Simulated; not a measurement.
For brucite Mg(OH)2 (model structure), r²SCAN (plane waves, PAW) gives:

```
Quantity              Value
------------------  -------
lattice constant a  3.144 Å
c axis length       4.677 Å
```

**Question.** What does HSE06 (plane waves, PAW) give for the same quantities?

**Answer.** 
- lattice constant a: 3.150 Å (rises by 0.2 %)
- lattice parameter c: 4.797 Å (rises by 2.6 %)

Changes are worked out from the printed values.

Unless a cell is named, each level is at its own relaxed cell (r²SCAN 8.01, HSE06 8.24 Å³/atom).

The program's density-functional and Hartree–Fock values are scalar-relativistic unless marked +SOC, with PAW data made under PBE.

A model structure was made by putting elements into a prototype or built by hand; it is no filed structure, need not be a known phase, and can be a saddle point held by its symmetry.
